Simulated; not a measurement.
## How the formation enthalpy of YSi₂ (model structure, started from the MoSi2 type, I4/mmm, No. 139, 3 atoms in the cell) moves with the method

No measured value is used here.

```json
[
 {"level (code)": "PBE", "value (eV/atom)": "?"},
 {"level (code)": "PBEsol", "value (eV/atom)": "-0.412"},
 {"level (code)": "PBE-D3(BJ)", "value (eV/atom)": "-0.414"}
]
```

Task: Fill in the missing entries.

Result: 
- PBE, value (eV/atom): -0.322

Each level is taken at its own relaxed cell. The program's density-functional and Hartree–Fock values are scalar-relativistic unless marked +SOC, with PAW data made under PBE.

A model structure was made by putting elements into a prototype or built by hand; it is no filed structure, need not be a known phase, and can be a saddle point held by its symmetry.
